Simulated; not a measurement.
Response to strain in BeSe

The reference is BeSe in the zinc blende structure (space group F-43m, No. 216; a = 5.178 Å). Axes: x, y, z lie along the cube axes.

Strains are applied to the cell and any free atomic positions relax.

Level of theory: PBE (plane waves to 420 eV, PAW, no spin-orbit coupling).

Candidates:
(a) uniaxial strain ε_zz = +1.00 %
(b) uniaxial strain ε_zz = +2.50 %
(c) uniaxial strain ε_zz = +2.00 %

Notes on the quantities. energy relative to the base: free energy F.

Q: Order them by energy relative to the base, lowest first.

A: (a) uniaxial strain ε_zz = +1.00 % (+0.7 meV/atom), (c) uniaxial strain ε_zz = +2.00 % (+2.7 meV/atom), (b) uniaxial strain ε_zz = +2.50 % (+4.2 meV/atom)

Stability against distortions was not tested.

The program is a first-principles code.
